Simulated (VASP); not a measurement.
# PbSe: energy against volume

PbSe (rock salt, Fm-3m, 29.974 Å³/atom and stress up to 0.11 GPa in the relaxed cell, cube axes along x, y and z) under an equal strain ε along all three axes. PBE in VASP (plane waves, PAW), 480 eV, 10×10×10 Γ-centred mesh, Gaussian smearing 0.05 eV; ions are relaxed, or left where forces stay under 0.02 eV/Å, within the symmetry of each cell.

Here V stands for volume and E for E less E0.

| volume (Å³/atom) | E less E0 (meV/atom) | pressure (GPa) |
|---|---|---|
| 28.211 | 18.70 | 3.39 |
| 28.645 | 10.66 | 2.48 |
| 29.084 | 4.94 | 1.64 |
| 29.527 | 1.43 | 0.85 |
| 29.974 | 0.00 | 0.11 |
| 30.426 | 0.56 | -0.57 |
| 30.882 | 3.01 | -1.21 |
| 31.343 | 7.26 | -1.80 |
| 31.809 | 13.21 | -2.35 |
| 32.753 | ? | ? |

Fit E of the 9 rows that show it with the third-order Birch-Murnaghan form, a cubic in V^(-2/3). With u = V^(-2/3) - 0.1037, the rows have u = 0.0042082, 0.0031155, 0.0020379, 0.0009776, -0.0000657, -0.0010946, -0.0021072, -0.0031058, -0.0040907. Least squares gives E = 0.031 + 521.3·u + 922542·u² + 1827750·u³. Residuals (row less fit): 0.002, -0.005, 0.000, 0.006, -0.001, -0.003, -0.002, 0.004, -0.001; standard error 0.004 (degrees of freedom: 5). Its minimum lies at u = -0.0002828, so V0 = (0.1034172)^(-3/2) = 30.07. There d²E/du² = 1842000 and d³E/du³ = 1.097e7, so B0 = (4/9) × 30.07^(-7/3) × 1842000 × 0.160218 = 46.7 GPa (the last factor turns the table's units into GPa).

**Question.** What does the fit predict for E at V = 32.753, and how far is the calculated value from it?

**Answer.** u = -0.0060139, so E = 0.031 + 521.3 × (-0.0060139) + 922542 × (-0.0060139)² + 1827750 × (-0.0060139)³ = 29.864 meV/atom. The calculation gives 29.86 meV/atom, which the fit meets to the printed digits. The row lies outside the fitted rows, so this is an extrapolation. The scatter of the fitted rows lies at the last printed digit.

Spin-orbit coupling is left out, which can shift these values for the heavy elements here. Other structures, which can take over under pressure, weren't tried. The same form fitted to the pressure column gives B0' = 4.5. Rows are the converged runs of the series near zero and its far end; series whose fitted rows scatter by over a few per cent of the range, as at a crossing or softening among them, aren't shown in this form.
